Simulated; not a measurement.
Consider TlCl in the CsCl type structure (space group Pm-3m, No. 221; a = 3.900 Å). Axes: x, y, z lie along the cube axes.

Method: PBE, PAW, cutoff 420 eV, no SOC.

Before the change:

| Property | Value |
|---|---|
| Valley order | X along ⟨100⟩ 2.20 eV; R along ⟨111⟩ 2.72 eV |
| Shortest interatomic distance | 337.8 pm |
| Hole mass | 0.31 mₑ along k, 0.64 mₑ across (at X) |

Now apply this change: tensor shear ε_xy = +1.14 % (engineering shear γ = 0.0228); the atoms relax in the strained cell.

Q: Estimate the effect on the stress.

A: The stress (xx, yy, zz, yz, xz, xy; compression positive) amounts to (0.01, 0.01, 0.02, 0.00, 0.00, -0.12) GPa.

Q: Predict the new valley order.

A: The valley order (the lowest conduction-band minima on the path, energy above the VBM, named in the base's zone) goes from X along ⟨100⟩ 2.20 eV; R along ⟨111⟩ 2.72 eV to X along [100] 2.19 eV; X along [001] 2.20 eV; R along [111] 2.65 eV.

Q: What happens to the shortest interatomic distance?

A: The shortest interatomic distance shrinks by 2.6 pm, from 337.8 pm to 335.2 pm.

Q: Estimate the effect on the hole mass.

A: The hole mass changes from 0.31 mₑ along k, 0.64 mₑ across (at X) to 0.30 mₑ along k, 0.65 mₑ across (at X).

With Tl present, leaving out spin-orbit coupling can change the band edges. The levels and masses belong to the bands next to the band gap. Effective masses come from finite differences of ±0.01 Å⁻¹. Along k means along the line from Γ to the band edge. No phonon test of stability was made.
